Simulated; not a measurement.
Levels about the gap of amorphous Si24O48W (73 atoms in a cell of 1104 Å³, 2.45 g/cm³; zone centre alone, so wide bands show as single levels with stretches between that a denser mesh fills), at the geometry that PBE relaxed, where it gives 1.5 GPa on a denser mesh. The participation number counts the atoms over which a state spreads; weights are charges in smoothed Voronoi cells. The levels come from a single point, so bond lengths are those of that geometry. Method of the levels: PBE, scalar-relativistic without spin-orbit coupling. Sampling: the zone centre alone; Fermi-Dirac width 0.01 eV; collinear spin, started from moments on atoms (at the end a net moment of 2.0 μB). The usual formal charges leave 6 electrons over, so the level spacing at the Fermi energy parts defect or band states and needn't be the band gap. In the spin-polarised cell the level spacing at the Fermi energy can part levels of unlike spin. At PBE the levels at both edges of the gap are localised (band-tail or defect states).

The cell was made by melting and quenching with the CHGNet potential and then relaxed with DFT. O atoms were pushed apart under 1.9 Å during the dynamics, to hinder bonds among them. The hot cell started wider than the set density and was brought back towards it in steps. It is the lowest in DFT energy of 2 quenches. It is a model cell: composition and starting density were chosen by hand, and all elements were melted together. No dispersion term was used. Its density ended at the set value of 2.445 g/cm³. The simulated quench (nominally 400 K/ps over its main leg) is rapid and tends to freeze in more defects than a deposited or slowly cooled glass has. Values belong to this one cell and scatter from quench to quench. The volume was held where the preparation left it and the shape relaxed, at a PBE pressure of 1.5 GPa. Stress components on the final sampling reach 1.7 GPa. Cycles of charging lowered its energy after that relaxation.

```csv
"E - E(highest filled), eV",filling,spin,participation number,largest on,weight O,weight Si,weight W
-3.27,filled,dn,2.9,"O, 2 neighbours",0.96,0.04,0.00
-2.84,filled,up,4.9,"Si, 2 neighbours",0.36,0.63,0.00
-2.84,filled,dn,4.9,"Si, 2 neighbours",0.37,0.63,0.00
-2.76,filled,up,4.5,"Si, 2 neighbours",0.35,0.65,0.00
-2.75,filled,dn,4.5,"Si, 2 neighbours",0.35,0.65,0.00
-0.47,filled,up,2.4,"W, 5 neighbours",0.34,0.04,0.63
0.00,filled,up,2.5,"W, 5 neighbours",0.35,0.04,0.61
0.68,empty,up,3.0,"W, 5 neighbours",0.36,0.08,0.55
0.88,empty,dn,3.6,"Si, 2 neighbours",0.38,0.57,0.05
0.90,empty,up,2.9,"Si, 2 neighbours",0.37,0.62,0.01
0.96,empty,dn,3.8,"Si, 2 neighbours",0.37,0.57,0.07
1.01,empty,up,2.8,"Si, 2 neighbours",0.34,0.62,0.04
1.06,empty,dn,8.6,"W, 5 neighbours",0.43,0.26,0.30
1.17,empty,up,47.4,"W, 5 neighbours",0.66,0.29,0.05
```

Most localised among these is the filled level at -0.47 eV, on a W atom, which has 5 neighbours (O 1.93 Å, O 1.97 Å, O 1.98 Å, O 2.03 Å, O 2.07 Å).
